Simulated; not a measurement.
Defect: Ta-vacancy pair (Ta on one host Rh site, one Rh site vacant) in fcc Rh, neutral cell. The step: Ta and the vacancy change places (Ta-vacancy distance between ideal sites 2.71 Å throughout); the atom moves 2.56 Å along (0.00, 0.47, 0.47) of the unit cell; the moving atom starts with neighbours 4 Rh at 2.67, 2 Rh at 2.72, 4 Rh at 2.75, Rh at 2.77 Å and ends with 4 Rh at 2.67, 2 Rh at 2.72, 4 Rh at 2.75, Rh at 2.77 Å. DFT values are from the program (plane-wave PAW, 420 eV unless said) in a cell of 32 host sites, spin-restricted, static, with no finite-size correction. Forms of the defect that were not tried may lie lower. The start lies 0.56 eV above the lowest site run (PBE). For the PBE band: the saddle point's order was not checked, and it lies on a symmetry element of the cell, where a band can be held.

| Level | Forward barrier (eV) | Cost of the band or of the saddle's single point |
|---|---|---|
| CHGNet universal potential (has no charge state), its own band | 0.86 | - |
| PBE, a 2×2×2 k-point mesh shifted by half a step, band relaxed | 1.44 | around 30 core-minutes (rough) |
| PBE, a 4×4×4 k-point mesh shifted by half a step, same geometries | 1.62 | roughly 10 core-minutes |
| r2SCAN at 500 eV, a 2×2×2 k-point mesh shifted by half a step, same geometries | … | very roughly 6 core-minutes |

Problem. What belongs in the gaps?

Solution. 
- r2SCAN at 500 eV, a 2×2×2 k-point mesh shifted by half a step, same geometries, Forward barrier (eV): 1.42

The program is an electronic-structure code.
